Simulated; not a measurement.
We consider CsCl-type TlI (high-temperature phase), described by r²SCAN+rVV10 (PAW).

Numerical settings: plane-wave cutoff 560 eV, 8×8×8 k mesh, Fermi–Dirac smearing 0.01 eV, scalar-relativistic PAW data made under PBE.

Cell (relaxed at this level):

Space group Pm-3m (No. 221); a = b = c = 4.1863 Å, α = β = γ = 90.00°

```tsv
atom	site	symmetry	x	y	z
Tl	1a	m-3m	0.0000	0.0000	0.0000
I	1b	m-3m	0.5000	0.5000	0.5000
```

Q: What does this level give for the band gap and Γ–Γ gap?

A: 
* **band gap**: 1.93 eV (on the SCF k mesh)
* **Γ–Γ gap**: 7.25 eV

Spin–orbit coupling is not included; with these elements it can move the gap by several tenths of an eV or more.

The computed numbers hold no vibrational or temperature effects.

Computing time: roughly 80 core-seconds.

The program is a code for electronic structure.
